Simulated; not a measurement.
Results of RPBE (PAW) for rock-salt LuN.

Numerical settings: plane-wave cutoff 520 eV, scalar-relativistic PAW data made under PBE.

Computed at the level's own relaxed cell.

Question: What does this level give for the volume per atom and lattice parameter a?

Answer: 
- volume per atom = 13.84 Å³/atom
- lattice parameter a = 4.802 Å

Spin–orbit coupling is not included.

Static lattice: no zero-point or thermal effects.

Cost on a shared machine: about 80 core-seconds (a rough figure).
